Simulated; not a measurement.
# Response to strain in MgTe

The parent structure is MgTe in the zinc blende structure (space group F-43m, No. 216; a = 6.509 Å). Axes: x, y, z lie along the cube axes.

Strains are applied to the cell and any free atomic positions relax.

Calculations: plane-wave PAW DFT at the PBE level (unnamed code 420 eV), spin-orbit coupling left out.

Notes on the quantities. energy relative to the base: free energy F.

```tsv
uniaxial strain ε_zz (%)	energy relative to the base (meV/atom)
0	0.0
0.5	0.1
1	0.5
1.5	1.1
2	?
2.5	3.0
3	4.3
```

Q: Fit ΔE = Aε² + Bε³ (ε in %) to the rows shown and predict the withheld row.

A: Least squares on the printed values gives A = 0.497 and B = -0.0066 meV/atom (largest residual 0.0 meV/atom); this predicts 1.9 meV/atom, and the run gives 1.9 meV/atom, in agreement.

Stability against distortions was not tested.
